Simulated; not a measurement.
Base system: Mg2FeH6 (space group Fm-3m, No. 225; a = 6.3440 Å; non-magnetic). Axes: x, y, z lie along the cube axes.

Perturbation: the cell is stretched by 1.02 % along x with no lateral relaxation; the atoms relax in the strained cell.

All numbers come from an electronic-structure code, PBEsol, PAW, cutoff 420 eV, spin-orbit coupling left out.

### Question
Give the band edges at the high-symmetry points of the new zone, measured from its valence-band maximum.

### Answer
| point | valence edge (eV) | conduction edge (eV) |
|---|---|---|
| Γ | -0.78 | 5.23 |
| X | 0.00 | 1.77 |
| P | 0.00 | 2.87 |
| N | -0.30 | 3.41 |
| M | -0.03 | 1.78 |
| S | -0.08 | 2.35 |
| S₀ | -0.08 | 2.35 |
| R | -0.03 | 2.92 |
| G | -0.03 | 2.92 |

The gap is 1.77 eV, direct at X.

Relaxations started from symmetric cells, and stability against distortions was not tested. Starting moments died away, wholly or in part, for the base; another magnetic solution may exist. All final runs are without spin polarisation. Labels are those of the standard path for the cell's own space group.
